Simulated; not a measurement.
Worked example: zone-centre phonon calculation of MoCl6 (P-31m, 7 atoms in the cell).

Method of the run: LDA (PW92), default PAW files made with PBE (plane waves).

```xyz
7
Lattice="6.1550 0.0000 0.0000 -3.0775 5.3304 0.0000 0.0000 0.0000 5.6489" Properties=species:S:1:pos:R:3 pbc="T T T"
Mo     0.0000     0.0000     2.8245
Cl     0.9344     1.6183     1.5043
Cl     2.1431     3.7120     4.1447
Cl     4.2863     0.0000     1.5043
Cl     1.8687     0.0000     4.1447
Cl    -2.1431     3.7120     1.5043
Cl    -0.9344     1.6183     4.1447
```

Reference input (self-consistent single point, DFT, LDA (PW92), plane waves, default PAW files made with PBE): basis.ecutwfc = 420 eV; kpoints.mp_grid.grid = 5 5 5; hamiltonian.xc = lda; hamiltonian.pseudopotentials = {kind: paw} (the program's default PAW files); scf.occupations.method = fixed. This run's input differs from it in these lines:

```diff
@@ -22,6 +22,7 @@
   occupations: { method: fixed }
-output:
-  forces: true
-  eigenvalues: true
-  stress: true
+  convergence: { dr2_threshold: 1.0e-03 eV }
+phonons:
+  method: dfpt
+  dielectric: true
+  rigid_motions: translations
```

Output, abridged:

```
SCF iter   1: F=—  HF=-11112.265653 eV  |F-HF|=—  |Δ(HF+E_count)|=         —  Δρ=5.70e-3  dr2=4.45e-2  ethr=1.77e-3  ⟨swp⟩=4.0  Hψ=7881  notcnv=0  defer=249
all-band conjugate gradients solve this SCF's bands
preconditioner: auto → Resta (q_TF=auto, 2.235 Å⁻¹)
SCF iter   2: F=—  HF=-11112.259140 eV  |F-HF|=—  |Δ(HF+E_count)|=   6.51e-3  Δρ=3.28e-3  dr2=1.65e-2  ethr=7.95e-5  ⟨swp⟩=2.6  Hψ=3577  notcnv=0  defer=309
   [... lines left out ...]
SCF iter   4: F=—  HF=-11112.255998 eV  |F-HF|=—  |Δ(HF+E_count)|=   1.50e-3  Δρ=3.06e-4  dr2=2.87e-4  ethr=2.21e-5  ⟨swp⟩=2.0  Hψ=2208  notcnv=0  defer=312
iter 5 did not close the SCF: its close was put off for the readings that it lacked (scf_convergence_deferred on its scf_iter line)
SCF iter   5: F=-11112.256046 eV  HF=-11112.256042 eV  |F-HF|=3.93e-6  |Δ(HF+E_count)|=   4.34e-5  Δρ=6.19e-5  dr2=1.00e-5  ethr=5.13e-7  ⟨swp⟩=2.0  Hψ=2731  notcnv=0  defer=312
SCF iter   6: F=-11112.256047 eV  HF=-11112.256047 eV  |F-HF|=1.63e-7  |Δ(HF+E_count)|=   5.04e-6  Δρ=1.63e-5  dr2=8.44e-7  ethr=1.79e-8  ⟨swp⟩=16.7  Hψ=20374  notcnv=0
SCF 1 converged in 6 iterations: F = -11112.256047 eV  dr2 = 8.44e-7
DFPT response loops at Γ: preconditioner auto → Resta (q_TF=auto, 2.235 Å⁻¹)  ε∞=7.9 (no band partly filled) …
── the response to a field inside a basis, on 8×8×8 k-points: an SCF that follows is theirs, and a resumed run solves both again ──
Crystal: 7 atoms, lattice volume = 185.330 Å³
Bands: 29, of which v1, the nominal top of the filled ones, is band 28 counted from 1 (27 counted from 0)
k-points: 144 of 512 (irreducible under 4 space group operations)
Initial density: handed on by an earlier stage of this run
Initial wavefunctions: pseudopotential atomic-orbital guess (no wavefunctions were taken with the density)
   [... lines left out ...]
WARN: field response: ε∞ stands inside a basis, on 8×8×8 points …
Free energy (F): -11112.256047 eV
Fermi energy:    1.689497 eV
   [... lines left out ...]
         22.50      1             0.0000
         44.65      2             0.0000
         92.89      1             0.0000
   [... 12 lines left out ...]
  optical modes at Γ + LO–TO along q̂ = [0.0000, 0.0000, 1.0000]:
      ω (cm⁻¹)  modes    IR ((D/Å)²/amu)
         22.50      1             0.0000
         44.65      2             0.0000
         92.89      1             0.0000
   [... 9 lines left out ...]
```

The run's two SCFs took 10 iterations in all.  The full log also holds: “iter 5 did not close the SCF: its close was put off for the readings that it lacked (scf_convergence_deferred on its scf_iter line)”.

Summary of the result:
- Free energy E − TS (on the zero of these files): -11112.2560 eV
- Top of the valence band (on the code's own zero): 1.69 eV
- Gap on the k-point mesh: 0.97 eV
- Zone-centre frequencies (cm⁻¹; negative means imaginary): 0, 0, 0, 22, 45, 45, 93, 94, 94, 170, 170, 176, 185, 188, 188, 296, 296, 338, 339, 339, 376
- ε∞ from the field response on 8×8×8 k-points, which the code reads to err by about 0.03 (xx, yy, zz): 5.45, 5.45, 6.82
- Born charges from the same 8×8×8 k-points (mean of the diagonal, e): Mo 6.42, Cl -1.07, Cl -1.07, Cl -1.07, Cl -1.07, Cl -1.07, Cl -1.07

The starting cell comes from a database of computed structures (which also holds hypothetical and non-ambient phases and stackings), without a prior relaxation at this level. Its lattice was rescaled by up to half a per cent. The frequencies listed for the zone centre hold no LO-TO term.

Cost on one core of a shared machine: roughly 10 min.

Keys are those of the program.
